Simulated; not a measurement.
```
CELL_PARAMETERS angstrom
      3.86904     0.00000     0.00000
      0.00000     5.46735     0.00000
      0.00000     0.00000    16.62454
ATOMIC_POSITIONS crystal
  Be 0.00000 0.93938 0.00000
  Te 0.50000 0.19737 0.00000
  Mg 0.50000 0.50272 0.12882
  S  0.00000 0.76442 0.11587
  Mg 0.00000 0.99835 0.24428
  S  0.50000 0.26367 0.25169
  Mg 0.50000 0.50169 0.37560
  S  0.00000 0.76887 0.37252
  Mg 0.00000 0.99831 0.50000
  S  0.50000 0.26552 0.50000
  Mg 0.50000 0.50169 0.62440
  S  0.00000 0.76887 0.62748
  Mg 0.00000 0.99835 0.75572
  S  0.50000 0.26367 0.74831
  Mg 0.50000 0.50272 0.87118
  S  0.00000 0.76442 0.88413
```

Method: PBE (plane waves to 420 eV, PAW). Scalar-relativistic, without spin–orbit coupling; with elements this heavy it can move edges by tenths of an eV. Its k-point mesh 6×5×2, Fermi–Dirac width 0.01 eV.

Task: This cell holds two materials in layers. Name them, and give its gap.

Result: A (110) superlattice of 1 layers of BeTe and 7 of MgS (both in the zinc blende type), in-plane lattice that of Si; the cell holds Be1Te1Mg7S7 (MgS held in this type, which need not be the stable form).
The strain of bulk BeTe held on this lattice, in plane and along the normal comes out as -3.39 and -3.47 %, then +1.89 %, the strain of bulk MgS held on this lattice, in plane and along the normal is -3.98 and -4.05 %, then +3.97 % and the PBE gap of the superlattice over the mesh and listed points off it is 2.00 eV.
